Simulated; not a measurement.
Starting geometry of a relaxation of a model of amorphous Hf17O36La, as a machine-learned potential (CHGNet) left it. It is a model cell: composition and starting density were chosen by hand, and all elements were melted together. Formal charges leave 1 hole over.

```
Hf17LaO36
1.0
    8.91488     0.00000     0.00000
    0.00000     8.91488     0.00000
    0.00000     0.00000     8.91488
Hf O La
17 36 1
Cartesian
  2.37731   2.00646   3.26201
  2.20294   3.19367   6.50150
  3.70491   5.80918   4.57064
  2.54616   6.51029   7.50648
  6.95745   7.79625   0.04372
  7.12540   6.18801   2.70212
  5.37422   2.89080   3.46229
  8.25477   1.09211   1.95187
  7.72286   1.74514   5.29622
  4.17495   8.22016   2.15166
  1.36722   8.68209   5.06822
  0.39941   5.15594   4.85694
  4.22730   5.03896   1.25618
  6.28082   7.85263   5.62720
  5.65174   4.69312   6.90402
  5.67292   1.83871   8.43008
  1.80966   0.75376   8.66060
  7.58056   8.16036   2.36545
  8.76125   0.00189   0.18824
  6.59011   6.44336   7.28531
  3.37908   6.27474   2.68061
  1.28923   1.87075   1.52148
  4.26948   1.26682   2.90689
  7.37161   2.41635   0.66337
  3.56413   1.85835   8.00032
  7.25111   2.33606   3.36124
  7.90770   6.09145   0.72356
  5.91802   0.88704   4.96358
  5.67774   0.36192   0.95406
  0.98770   2.46768   7.86140
  8.29534   8.73761   5.65452
  4.24480   7.04854   6.18247
  5.42341   6.76152   1.10909
  3.59938   3.47917   2.36893
  1.00349   5.27569   7.03783
  5.20535   3.97200   8.69506
  0.11128   3.31509   5.54322
  1.75382   8.37419   7.07096
  0.40252   1.21217   3.82897
  6.27706   0.14630   7.41930
  5.93316   4.55360   2.43717
  7.57827   6.26394   4.79194
  2.49183   5.37633   0.26795
  5.13343   4.27025   4.91951
  8.88007   5.01141   2.89655
  3.00605   8.16940   0.46852
  1.82876   6.66410   5.01784
  2.30445   4.10523   4.52324
  6.61295   2.88791   6.79093
  2.44121   8.74514   3.30544
  2.47148   1.54663   5.33484
  5.35878   7.20407   3.83613
  3.56380   4.76563   6.76140
  0.23789   4.23545   0.48821
```

Computed with PBE, scalar-relativistic without spin-orbit coupling (plane waves to 420 eV, PAW). Sampling: the zone centre alone; Fermi-Dirac width 0.02 eV; collinear spin, started from a total moment of 1 μB (at the end a net moment of 1.0 μB). The cell may change its shape at fixed volume.

Bonds are counted up to Hf-Hf 3.34 Å, Hf-O 2.82 Å, Hf-La 3.65 Å, O-O 1.58 Å, O-La 3.00 Å, La-La 3.96 Å. Two cations that share two anions don't count as bonded, nor two that share one unless they lie closer than Hf-Hf 3.25 Å, Hf-La 3.55 Å, La-La 3.85 Å.

Task: What does the relaxation do?

Result: The energy falls by 46 meV/atom in 44 steps, and the largest force component goes from 0.77 to 0.015 eV/Å. The calculation finished and met its thresholds. Stress components of up to 0.1 GPa stay. Mean coordination at one set of cut-offs (metal atoms count anions alone where O, N, F or Cl are present): Hf 6.41 to 6.47, O 3.22 to 3.22, La 7.00 to 6.00. A later run seeded with moments kept them.

Task: Which 12 atoms move most, and how (Å, apart from the cell's own change and a common shift)?

Result: 
```
atom     dx     dy     dz
----  -----  -----  -----
O29    0.60  -0.99   0.93
O18    1.07  -0.11   0.75
O33   -0.68   0.02  -1.08
Hf7    0.26   0.29  -0.78
O25    0.06  -0.03   0.67
O24   -0.52  -0.11   0.42
O53    0.02  -0.39   0.51
O41   -0.13   0.49  -0.28
O32    0.16  -0.56   0.01
O23    0.03   0.27  -0.49
O28   -0.22  -0.40   0.33
Hf3    0.14  -0.10  -0.53
```
